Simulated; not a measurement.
Relaxed 60-atom cells of (Al,Ga)2O3 in the corundum type, of low symmetry and near-random order, with the end members in the same type and cell. The corundum type need not be the stable form of Ga2O3, so that mixing against the stable forms can cost more. Here −b is the interaction parameter Ω of a regular solution. Left out are ordered and sheared cells and those that changed their type; one cell stands for each fraction.

Method: PBE (plane waves to 420 eV, PAW). Scalar-relativistic, without spin–orbit coupling; PBE gaps are too small against experiment.

```tsv
cell	fraction of Ga	mixing enthalpy (meV a mixed site)
Al2O3	0	0
Al7GaO12	0.1250	withheld
Al3GaO6	0.2500	26
Al17Ga7O36	0.2917	26
Al5Ga3O12	0.3750	27
AlGaO3	0.5000	30
Al3Ga5O12	0.6250	29
AlGa3O6	0.7500	20
Al5Ga19O36	0.7917	20
Ga2O3	1	0
```

### Question
Fit y = y0 + (y1 − y0) x − b x (1 − x), with y0 and y1 the end rows to the rows shown by least squares, with x the second column and y the third, and predict the withheld row.

### Answer
The fit gives b = -121, with a root-mean-square miss of 1.5 on the rows shown. At x = 0.1250 it predicts 13; the run gives 14, a miss of -1.
